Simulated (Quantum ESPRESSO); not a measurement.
Output of a Quantum ESPRESSO run (abridged):

```
     G-vector sticks info
     --------------------
     sticks:   dense  smooth     PW     G-vecs:    dense   smooth      PW
     Sum        2573    1281    421                80079    28281    5271

     bravais-lattice index     =            7
     lattice parameter (alat)  =       7.9960  a.u.
     unit-cell volume          =     592.5272 (a.u.)^3
     number of atoms/cell      =            5
     number of atomic types    =            3
     number of electrons       =        64.00
     number of Kohn-Sham states=           38
     kinetic-energy cutoff     =      50.0000  Ry
     charge density cutoff     =     400.0000  Ry
     scf convergence threshold =      1.0E-10
     mixing beta               =       0.7000
     number of iterations used =            8  plain     mixing
     Exchange-correlation= PZ
                           (   1   1   0   0   0   0   0)

     crystal axes: (cart. coord. in units of alat)
               a(1) = (   0.500000  -0.500000   1.159010 )
               a(2) = (   0.500000   0.500000   1.159010 )
               a(3) = (  -0.500000  -0.500000   1.159010 )

     reciprocal axes: (cart. coord. in units 2 pi/alat)
               b(1) = (  1.000000 -1.000000  0.000000 )
               b(2) = (  0.000000  1.000000  0.431403 )
               b(3) = ( -1.000000  0.000000  0.431403 )

     ./Yb.GGA-PBE-paw-v1.0.UPF
     Pseudo is Projector augmented-wave + core cor, Zval = 24.0
     Shape of augmentation charge: BESSEL
     Using radial grid of 1117 points,  8 beta functions with:
     Q(r) pseudized with 0 coefficients

     ./Si.pbe-n-rrkjus_psl.1.0.0.UPF
     Pseudo is Ultrasoft + core correction, Zval =  4.0
     Using radial grid of 1141 points,  6 beta functions with:
     Q(r) pseudized with 0 coefficients

     ./pt_pbe_v1.4.uspp.F.UPF
     Pseudo is Ultrasoft + core correction, Zval = 16.0
     Using radial grid of  985 points,  6 beta functions with:
     Q(r) pseudized with  8 coefficients,  rinner =    1.300   1.300   1.300
                                                       1.300   1.300

     atomic species   valence    mass     pseudopotential
     Yb               24.00   173.05400     Yb( 1.00)
     Si                4.00    28.08500     Si( 1.00)
     Pt               16.00   195.08400     Pt( 1.00)

     16 Sym. Ops., with inversion, found

   Cartesian axes

     site n.     atom                  positions (alat units)
         1        Yb     tau(   1) = (   0.0000000   0.0000000   0.0000000  )
         2        Si     tau(   2) = (   0.0000000   0.0000000   1.4412983  )
         3        Si     tau(   3) = (   0.0000000   0.0000000   0.8767214  )
         4        Pt     tau(   4) = (  -0.5000000   0.0000000   0.5795049  )
         5        Pt     tau(   5) = (   0.0000000   0.5000000   0.5795049  )

     number of k points=    59  Fermi-Dirac smearing, width (Ry)=  0.0073
                       cart. coord. in units 2pi/alat
        k(    1) = (   0.0000000   0.0000000   0.0000000), wk =   0.0039062
        k(    2) = (  -0.1250000   0.0000000   0.0539253), wk =   0.0312500
        k(    3) = (  -0.2500000   0.0000000   0.1078507), wk =   0.0312500
   [... 56 lines left out ...]

     Dense  grid:    80079 G-vectors     FFT dimensions: (  72,  72,  72)

     Smooth grid:    28281 G-vectors     FFT dimensions: (  50,  50,  50)

     Initial potential from superposition of free atoms

     starting charge      62.9948, renormalised to      64.0000

     negative rho (up, down):  3.682E-01 0.000E+00

     Self-consistent Calculation

     iteration #  1     ecut=    50.00 Ry     beta= 0.70
     Davidson diagonalization with overlap
     ethr =  1.00E-02,  avg # of iterations =  2.2

     negative rho (up, down):  3.303E-01 0.000E+00

     total energy              =   -1435.13098612 Ry
     estimated scf accuracy    <       3.60951325 Ry

     iteration #  2     ecut=    50.00 Ry     beta= 0.70
     Davidson diagonalization with overlap
     ethr =  5.64E-03,  avg # of iterations =  6.2

     negative rho (up, down):  3.332E-01 0.000E+00

     total energy              =   -1425.08055176 Ry
     estimated scf accuracy    <     139.95606227 Ry

     iteration #  3     ecut=    50.00 Ry     beta= 0.70
     Davidson diagonalization with overlap
     ethr =  5.64E-03,  avg # of iterations =  3.0

     negative rho (up, down):  3.437E-01 0.000E+00

     total energy              =   -1436.26799101 Ry
     estimated scf accuracy    <       6.96738507 Ry

   [... 11 blocks of this kind left out ...]

     iteration # 15     ecut=    50.00 Ry     beta= 0.70
     Davidson diagonalization with overlap
     ethr =  1.94E-11,  avg # of iterations =  2.0

     negative rho (up, down):  3.451E-01 0.000E+00

     total energy              =   -1437.46859348 Ry
     estimated scf accuracy    <          5.5E-09 Ry

     iteration # 16     ecut=    50.00 Ry     beta= 0.70
     Davidson diagonalization with overlap
     ethr =  8.60E-12,  avg # of iterations =  1.0

     negative rho (up, down):  3.451E-01 0.000E+00

     End of self-consistent calculation

          k = 0.0000 0.0000 0.0000 (  3549 PWs)   bands (ev):

   -37.5001 -37.5001 -37.3990 -37.3990 -37.3924 -37.3719 -36.1331  -8.3660
    -8.3571  -8.3571   4.0526   7.1986   8.8359  10.0300  10.1261  10.1261
    12.1224  12.1224  12.3373  12.4802  13.0447  13.1848  14.2990  14.2990
    14.5658  15.0622  15.0622  15.1460  15.1881  15.1948  15.2031  15.2031
    15.7424  17.5861  17.5861  18.2457  18.6140  19.3036

          k =-0.1250 0.0000 0.0539 (  3524 PWs)   bands (ev):

   -37.4964 -37.4962 -37.4031 -37.4028 -37.3916 -37.3727 -36.1329  -8.3662
    -8.3652  -8.3562   4.2159   7.1998   8.9749   9.9866  10.0456  10.3009
    11.5875  11.9964  12.3456  12.7171  13.0333  13.2395  13.5956  13.7697
    15.0640  15.0835  15.1332  15.1730  15.1919  15.1949  15.2018  15.3236
    15.5926  17.2380  17.6154  18.9178  19.1190  19.8823

   [... 57 blocks of this kind left out ...]

     the Fermi energy is    15.6360 ev

!    total energy              =   -1437.46859348 Ry
     estimated scf accuracy    <          3.8E-11 Ry
     smearing contrib. (-TS)   =      -0.01332630 Ry
     internal energy E=F+TS    =   -1437.45526718 Ry

     The total energy is F=E-TS. E is the sum of the following terms:
     one-electron contribution =    -478.01104752 Ry
     hartree contribution      =     246.21249840 Ry
     xc contribution           =    -162.84285321 Ry
     ewald contribution        =    -574.92675340 Ry
     one-center paw contrib.   =    -467.88711146 Ry

     convergence has been achieved in  16 iterations

     negative rho (up, down):  3.451E-01 0.000E+00

     Forces acting on atoms (cartesian axes, Ry/au):

     atom    1 type  1   force =     0.00000000    0.00000000   -0.00000000
     atom    2 type  2   force =     0.00000000    0.00000000    0.00595813
     atom    3 type  2   force =     0.00000000    0.00000000   -0.00595813
     atom    4 type  3   force =    -0.00000000    0.00000000    0.00000000
     atom    5 type  3   force =     0.00000000    0.00000000   -0.00000000

     Total force =     0.008426     Total SCF correction =     0.000004

     negative rho (up, down):  3.451E-01 0.000E+00
          total   stress  (Ry/bohr**3)                   (kbar)     P=      -82.40
  -0.00058444   0.00000000   0.00000000          -85.97        0.00        0.00
   0.00000000  -0.00058444  -0.00000000            0.00      -85.97       -0.00
   0.00000000   0.00000000  -0.00051156            0.00        0.00      -75.25

   JOB DONE.
```

### Question
Write an input that gives this output.

### Answer
Other spellings and defaults could give the same log, and not every line can be read from it. The input that was run (DFT, LDA (PZ), plane waves, SSSP 1.1.2 efficiency (PBE) pseudopotentials):

```fortran
&CONTROL
 calculation = 'scf'
 prefix = 'run'
 outdir = './tmp'
 pseudo_dir = './'
 tprnfor = .true.
 tstress = .true.
/
&SYSTEM
 ibrav = 7
 celldm(1) = 7.9960170484
 celldm(3) = 2.318019714935
 nat = 5
 ntyp = 3
 ecutwfc = 50
 ecutrho = 400
 occupations = 'smearing'
 smearing = 'fermi-dirac'
 degauss = 0.0073499
 input_dft = 'pz'
/
&ELECTRONS
 conv_thr = 1.0d-10
 mixing_beta = 0.7
/
ATOMIC_SPECIES
Yb   173.0540  Yb.GGA-PBE-paw-v1.0.UPF
Si    28.0850  Si.pbe-n-rrkjus_psl.1.0.0.UPF
Pt   195.0840  pt_pbe_v1.4.uspp.F.UPF
ATOMIC_POSITIONS {alat}
Yb    0.0000000000    0.0000000000    0.0000000000
Si    0.0000000000    0.0000000000    1.4412982984
Si    0.0000000000    0.0000000000    0.8767214166
Pt   -0.5000000000    0.0000000000    0.5795049287
Pt    0.0000000000    0.5000000000    0.5795049287
K_POINTS {automatic}
8 8 8  0 0 0
```

The starting cell comes from a database of computed structures (which also holds hypothetical and non-ambient phases and stackings), without a prior relaxation at this level. Spin polarisation is off. With a pressure of about -8 GPa the cell is away from its equilibrium volume at this level.
